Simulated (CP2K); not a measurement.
Input and output of a self-consistent single point for GaSe (P1, 8 atoms in the cell) (CP2K).

Level of theory: CP2K with PBE, GPW, DZVP-MOLOPT-SR-GTH basis, GTH-PBE potentials (GTH_POTENTIALS).

The change in words: atoms moved at random. Reference geometry:
```yaml
crystal:
  lattice:
    - [3.79294, 0.00000, 0.00000]
    - [-1.89647, 3.28478, 0.00000]
    - [0.00000, 0.00000, 16.61485]
  atoms:
    - { symbol: Ga, position: [0.33333, 0.66667, 0.17614] }
    - { symbol: Ga, position: [0.66667, 0.33333, 0.82386] }
    - { symbol: Ga, position: [0.66667, 0.33333, 0.67614] }
    - { symbol: Ga, position: [0.33333, 0.66667, 0.32386] }
    - { symbol: Se, position: [0.33333, 0.66667, 0.60613] }
    - { symbol: Se, position: [0.66667, 0.33333, 0.39387] }
    - { symbol: Se, position: [0.66667, 0.33333, 0.10613] }
    - { symbol: Se, position: [0.33333, 0.66667, 0.89387] }
```

Reference input (self-consistent single point, DFT PBE, GPW, DZVP-MOLOPT-SR-GTH basis, GTH-PBE potentials (GTH_POTENTIALS)): CUTOFF = 600 Ry; REL_CUTOFF = 40 Ry; KPOINTS/SCHEME = MONKHORST-PACK 5 5 1; XC_FUNCTIONAL = PBE; Ga/BASIS_SET = DZVP-MOLOPT-SR-GTH-q13; Ga/POTENTIAL = GTH-PBE-q13; Se/BASIS_SET = DZVP-MOLOPT-SR-GTH-q6; Se/POTENTIAL = GTH-PBE-q6; METHOD = GPW; EPS_DEFAULT = 1e-10; NGRIDS = 5; SCF_GUESS = ATOMIC. This run's input differs from it in these lines:

```diff
@@ -65,10 +65,10 @@
       SCALED
-      Ga       0.33333300     0.66666700     0.17614000
-      Ga       0.66666700     0.33333300     0.82386000
-      Ga       0.66666700     0.33333300     0.67614000
-      Ga       0.33333300     0.66666700     0.32386000
-      Se       0.33333300     0.66666700     0.60613000
-      Se       0.66666700     0.33333300     0.39387000
-      Se       0.66666700     0.33333300     0.10613000
-      Se       0.33333300     0.66666700     0.89387000
+      Ga       0.32410900     0.68237900     0.17805600
+      Ga       0.67399700     0.34229900     0.82409300
+      Ga       0.65341400     0.34484200     0.67447000
+      Ga       0.34135400     0.67530800     0.32503900
+      Se       0.34292000     0.66226600     0.60778300
+      Se       0.67446100     0.32857000     0.39414000
+      Se       0.65689800     0.30704800     0.10291100
+      Se       0.33284700     0.65728900     0.89350700
     &END COORD
```

The program printed (abridged):

```
 SCF WAVEFUNCTION OPTIMIZATION

  Step     Update method      Time    Convergence         Total energy    Change
     1 NoMix/Diag. 0.20E+00      -     1.11953522      -336.5071024829 -3.37E+02
     2 Broy./Diag. 0.20E+00      -     0.02219091      -335.8139790605  6.93E-01
     3 Broy./Diag. 0.20E+00      -     0.12787374      -335.9121690296 -9.82E-02
     4 Broy./Diag. 0.20E+00      -     0.00341670      -336.1634843304 -2.51E-01
     5 Broy./Diag. 0.20E+00      -     0.00753820      -336.1935242371 -3.00E-02
     6 Broy./Diag. 0.20E+00      -     0.00132797      -336.2024499646 -8.93E-03
   [... 14 lines left out ...]
    21 Broy./Diag. 0.20E+00      -     0.00000443      -336.2331082999 -1.17E-05
    22 Broy./Diag. 0.20E+00      -     0.00000453      -336.2331108624 -2.56E-06
    23 Broy./Diag. 0.20E+00      -     0.00000321      -336.2331064721  4.39E-06
    24 Broy./Diag. 0.20E+00      -     0.00000052      -336.2331028016  3.67E-06
  *** SCF run converged in    24 steps ***

  Overlap energy of the core charge distribution:               0.00000001613832
  Self energy of the core charge distribution:               -468.82596606453410
  Core Hamiltonian energy:                                    134.86651790704096
  Hartree energy:                                              46.82824693230365
  Exchange-correlation energy:                                -49.10190159250799

  Total energy:                                              -336.23310280155920

 ENERGY| Total FORCE_EVAL ( QS ) energy [hartree]           -336.233100919827336

 FORCES| Atomic forces [hartree/bohr]
 FORCES|   Atom     x               y               z               |f|
 FORCES|      1  4.83431162E-03 -1.40319832E-02 -9.96809711E-03   1.78782013E-02
   [... lines left out ...]

 STRESS| Analytical stress tensor [bar]
 STRESS|                        x                   y                   z
 STRESS|      x        2.12180162841E+04  -3.19243158348E+03   6.61637645772E+03
 STRESS|      y       -3.19243158348E+03   2.24679233712E+04  -5.63350571697E+03
 STRESS|      z        6.61637645772E+03  -5.63350571697E+03   1.66423629735E+04
 STRESS| 1/3 Trace                                             2.01094342096E+04
```

The run converged in 24 iterations. Against the reference run the free energy rises by 23.9 meV/atom, the pressure goes from 1.77 to 2.01 GPa, the largest force goes from 0.184 to 1.255 eV/Å and the gap on the mesh goes from 0.941 to 0.909 eV.

The starting cell comes from a database of computed structures (which also holds hypothetical and non-ambient phases and stackings), without a prior relaxation at this level. Its lattice was rescaled by a random factor within 2.5 % of one. For this run, on top of that: atoms moved at random. Values carry the incompleteness of an atom-centred basis. Forces in this geometry exceed 1 eV/Å.

Cost on one core of a shared machine: roughly 2 min.
